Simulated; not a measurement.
Consider a 24-atom cell of (Hf,Si)O2 started in the tetragonal zirconia type structure, site fractions Hf 0.750, Si 0.250, short-range order -0.11 among the nearest mixed sites (0 is random, a negative value favours unlike neighbours), space group P-1 at the end, its cell only slightly sheared from right angles. Its start:

```
CELL_PARAMETERS angstrom
      3.53721     3.56957    -0.00479
     -3.47175     3.50428    -0.00390
     -0.00134    -0.01262    10.32452
ATOMIC_POSITIONS crystal
  Hf 0.50585 0.00227 0.24751
  Hf 0.50434 0.99903 0.74927
  Hf 0.00635 0.50110 0.26372
  Si 0.00438 0.49952 0.74767
  Hf 0.00541 0.00075 0.00884
  Hf 0.00429 0.99964 0.50694
  Hf 0.50556 0.50034 0.99228
  Si 0.50406 0.49911 0.50845
  O  0.24630 0.74852 0.15653
  O  0.15687 0.75133 0.66708
  O  0.76255 0.25584 0.15577
  O  0.85156 0.24704 0.66707
  O  0.28247 0.67367 0.41965
  O  0.30664 0.82177 0.90709
  O  0.72345 0.32368 0.41888
  O  0.70260 0.17837 0.90688
  O  0.26297 0.25588 0.10018
  O  0.35167 0.24687 0.58897
  O  0.74678 0.74795 0.10013
  O  0.65707 0.75143 0.58910
  O  0.20123 0.17741 0.34893
  O  0.22513 0.32532 0.83708
  O  0.80550 0.82015 0.34952
  O  0.78388 0.67426 0.83691
```

Method: PBE (plane waves to 420 eV, PAW). Scalar-relativistic, without spin–orbit coupling; PBE gaps are too small against experiment. Its k-point mesh 5×5×2, Fermi–Dirac width 0.01 eV.

Predict the alloy's volume, bond lengths and gap.

The volume per atom is 10.72 Å³. The Hf–O bonds (within 1.22 times the sum of covalent radii) is 2.236 Å on average, from 2.031 to 2.600 (48) and the O–Si bonds (within 1.22 times the sum of covalent radii) is 1.686 Å on average, from 1.680 to 1.692 (8). The PBE gap over the mesh and listed points off it is 4.34 eV.
